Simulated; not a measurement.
Starting structure for a constructed model of the (100) surface of alpha tin, top plane replaced by bridging S, 1x1 (bottom of the slab: dihydride, held).

```
CELL_PARAMETERS angstrom
      4.70718     0.00000     0.00000
      0.00000     4.70718     0.00000
      0.00000     0.00000    28.00000
ATOMIC_POSITIONS crystal
  Sn 0.50000 0.00000 0.32729
  Sn 0.50000 0.50000 0.38673
  Sn 0.00000 0.50000 0.44617
  Sn 0.00000 0.00000 0.50560
  Sn 0.50000 0.00000 0.56504
  Sn 0.50000 0.50000 0.62448
  Sn 0.00000 0.50000 0.68392
  S  0.00000 0.00000 0.71295
  H  0.78724 0.00000 0.28705
  H  0.21276 0.00000 0.28705
```

Calculation: PBE (plane waves to 420 eV, PAW).

Set-up: 10 atoms, 11.9 Å thick at the start with caps and adatoms (thin: gaps and levels are the slab's own); mesh 6x6x1; 0.025 eV smearing; dipole correction on; 4 atoms held, the rest relaxed; symmetry of the start imposed; no spin (in PBE a spin-polarised start ends no clearly lower), no spin-orbit, no U. Held atoms (counted from 1): 1, 2, 9, 10.

Question: Which atoms move most when this structure relaxes, how far, and what energy is gained?

Answer: the energy falls by 0.11 eV. It is one candidate, not shown to be the stable structure of the face. Moves over a fifth of the largest (Å, atoms counted from 1):

```tsv
atom	Δx	Δy	Δz
S8	0.00	0.00	0.25
```

Path of the relaxation:

```json
[
 {"step": "1", "E − E_final (eV)": "0.108", "largest force component (eV/Å)": "0.572"},
 {"step": "2", "E − E_final (eV)": "0.018", "largest force component (eV/Å)": "0.368"},
 {"step": "3", "E − E_final (eV)": "0.004", "largest force component (eV/Å)": "0.173"},
 {"step": "4", "E − E_final (eV)": "0.000", "largest force component (eV/Å)": "0.011"},
 {"step": "5", "E − E_final (eV)": "0.000", "largest force component (eV/Å)": "0.011"}
]
```
